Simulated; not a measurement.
## PbSe: response to strain

Start from PbSe in the rock salt structure (space group Fm-3m, No. 225).

```yaml
crystal:
  lattice:
    - [0.00000, 3.10889, 3.10889]
    - [3.10889, 0.00000, 3.10889]
    - [3.10889, 3.10889, 0.00000]
  atoms:
    - { symbol: Pb, position: [0.00000, 0.00000, 0.00000] }
    - { symbol: Se, position: [0.50000, 0.50000, 0.50000] }
```

Cartesian axes are those of the cell as printed.

Strains are applied to the cell and any free atomic positions relax; under biaxial strain the out-of-plane vector relaxes too.

All numbers come from plane-wave PAW DFT at the PBE level (unnamed code 420 eV), without spin-orbit coupling.

```csv
change,ratio −ε⊥/ε∥,band gap,hole mass
base,–,0.43 eV,"0.18 mₑ along k, 0.11 mₑ across (at L)"
"biaxial strain −2.50 %, plane normal [111], relaxed out of plane",–,zero,–
"biaxial strain −2.08 %, plane normal [111], relaxed out of plane",1.00,0.11 eV,"0.13 mₑ along k, 0.11 mₑ across (at L)"
"biaxial strain −1.67 %, plane normal [111], relaxed out of plane",1.00,0.18 eV,"0.14 mₑ along k, 0.11 mₑ across (at L)"
"biaxial strain −0.83 %, plane normal [111], relaxed out of plane",0.99,0.31 eV,"0.16 mₑ along k, 0.11 mₑ across (at L)"
"biaxial strain +0.42 %, plane normal [111], relaxed out of plane",–,0.40 eV,"0.19 mₑ along k, 0.12 mₑ across (at L)"
"biaxial strain +0.83 %, plane normal [111], relaxed out of plane",1.03,0.36 eV,"0.19 mₑ along k, 0.12 mₑ across (at L)"
"biaxial strain +1.25 %, plane normal [111], relaxed out of plane",1.02,0.33 eV,"0.19 mₑ along k, 0.12 mₑ across (at L)"
"biaxial strain +1.67 %, plane normal [111], relaxed out of plane",1.02,0.29 eV,"0.19 mₑ along k, 0.12 mₑ across (at L)"
"biaxial strain +2.08 %, plane normal [111], relaxed out of plane",1.02,0.26 eV,–
```

With Pb present, leaving out spin-orbit coupling can change the band edges. Effective masses come from finite differences of ±0.01 Å⁻¹. Along k means along the line from Γ to the band edge. No phonon test of stability was made. All final runs are without spin polarisation. Gaps under 0.05 eV, about the width of the smearing, are given as zero. The zero or small gap of PbSe under biaxial strain −2.50 %, plane normal [111], relaxed out of plane, PbSe under biaxial strain −2.08 %, plane normal [111], relaxed out of plane, PbSe under biaxial strain −1.67 %, plane normal [111], relaxed out of plane and PbSe under biaxial strain +1.67 %, plane normal [111], relaxed out of plane can change with the level of theory.
